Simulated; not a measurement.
A self-consistent single point of InN (P6_3mc, 8 atoms in the cell) with the unnamed code.

Method: PBE, PAW files (plane waves; the unnamed code).

```
CELL_PARAMETERS angstrom
      3.53954     0.00000     0.00000
     -1.76977     3.06533     0.00000
      0.00000     0.00000    11.58756
ATOMIC_POSITIONS crystal
  In 0.00000 0.00000 0.00000
  In 0.00000 0.00000 0.50000
  In 0.66667 0.33333 0.75018
  In 0.33333 0.66667 0.25018
  N  0.00000 0.00000 0.81216
  N  0.00000 0.00000 0.31216
  N  0.66667 0.33333 0.56329
  N  0.33333 0.66667 0.06329
```

Reference input (self-consistent single point, DFT, PBE, plane waves, PAW files): basis.ecutwfc = 420 eV; kpoints.mp_grid.grid = 6 6 2; hamiltonian.xc = pbe; hamiltonian.pseudopotentials = {kind: paw} (the program's default PAW files); scf.occupations.method = fermi_dirac; scf.occupations.width = 0.05 eV. This run's input differs from it in these lines:

Unnamed-code input:
```diff
@@ -15,3 +15,3 @@
 basis:
-  ecutwfc: 420.0
+  ecutwfc: 210.0
 kpoints:
```

Output, abridged:

```
SCF iter   1: F=—  HF=-23906.837546 eV  |F-HF|=—  |Δ(HF+E_count)|=         —  Δρ=5.87e-2  dr2=4.63e0  ethr=3.10e-3  ⟨swp⟩=6.4  Hψ=2189  notcnv=0
all-band conjugate gradients solve this SCF's bands
preconditioner: auto → Resta (q_TF=auto, 2.486 Å⁻¹)
SCF iter   2: F=—  HF=-23905.662892 eV  |F-HF|=—  |Δ(HF+E_count)|=    1.17e0  Δρ=3.34e-2  dr2=1.53e0  ethr=3.10e-3  ⟨swp⟩=3.0  Hψ=1246  notcnv=0  defer=42
   [... lines left out ...]
SCF iter   5: F=—  HF=-23905.306263 eV  |F-HF|=—  |Δ(HF+E_count)|=   2.95e-3  Δρ=2.11e-4  dr2=5.75e-5  ethr=3.33e-6  ⟨swp⟩=2.1  Hψ=867  notcnv=0  defer=42
SCF iter   6: F=—  HF=-23905.306074 eV  |F-HF|=—  |Δ(HF+E_count)|=   1.89e-4  Δρ=5.41e-5  dr2=3.19e-6  ethr=7.99e-8  ⟨swp⟩=2.0  Hψ=1101  notcnv=0  defer=42
SCF iter   7: F=—  HF=-23905.306078 eV  |F-HF|=—  |Δ(HF+E_count)|=   3.72e-6  Δρ=1.01e-5  dr2=1.42e-7  ethr=4.43e-9  ⟨swp⟩=2.6  Hψ=1091  notcnv=0  defer=42
SCF iter   8: F=-23905.306078 eV  HF=-23905.306078 eV  |F-HF|=1.34e-8  |Δ(HF+E_count)|=   1.86e-7  Δρ=2.92e-6  dr2=1.30e-8  ethr=1.39e-10  ⟨swp⟩=9.6  Hψ=2202  notcnv=0
SCF 1 converged in 8 iterations: F = -23905.306078 eV  dr2 = 1.30e-8
Free energy (F): -23905.306078 eV
Internal energy: -23905.303411 eV  (E = F + TS)
E sigma→0 (E₀):  -23905.304745 eV
Entropy (-TS):   -0.002666 eV (-0.333 meV/atom)
Fermi energy:    9.713362 eV
--- Forces (eV/Å), atoms counted from 1 ---
  atom   1  In    -0.00000000    -0.00000000     0.04831712
  atom   2  In     0.00000000     0.00000000     0.04831712
  atom   3  In     0.00000000    -0.00000000    -0.00645368
  atom   4  In     0.00000000     0.00000000    -0.00645368
  atom   5  N      0.00000000     0.00000000     0.09996812
  atom   6  N      0.00000000    -0.00000000     0.09996812
  atom   7  N      0.00000000    -0.00000000    -0.14177332
  atom   8  N     -0.00000000     0.00000000    -0.14177332
--- Stress (GPa, compression-positive) ---
        9.997267      -0.000000       0.000000
        0.000000       9.997267       0.000000
        0.000000       0.000000       9.367319
  P = ⅓ Tr σ = 9.7873 GPa (97.873 kbar)
  The stress holds the Pulay correction. Without it, at fixed plane waves, as pw.x and ABINIT print it: P = -130.7577 GPa
```

The run converged in 8 iterations. Against the reference run the free energy goes up by 2.67 eV/atom, the pressure goes from 2.99 to 9.79 GPa and the largest force goes from 0.118 to 0.142 eV/Å.

The starting cell was generated: these elements placed on a structure prototype, without a prior relaxation; it need not be a known phase or ordering of this composition. Its lattice was rescaled by a random factor within 2.5 % of one. The unnamed code's pressure includes its estimate of the finite-basis (Pulay) stress. Without the estimate this run gives -130.76 GPa. The cutoff lies below the one recommended for these files. The run gives no clean gap (levels at the Fermi energy touch, overlap or are partly filled at this smearing), which alone does not show that the compound is a metal.
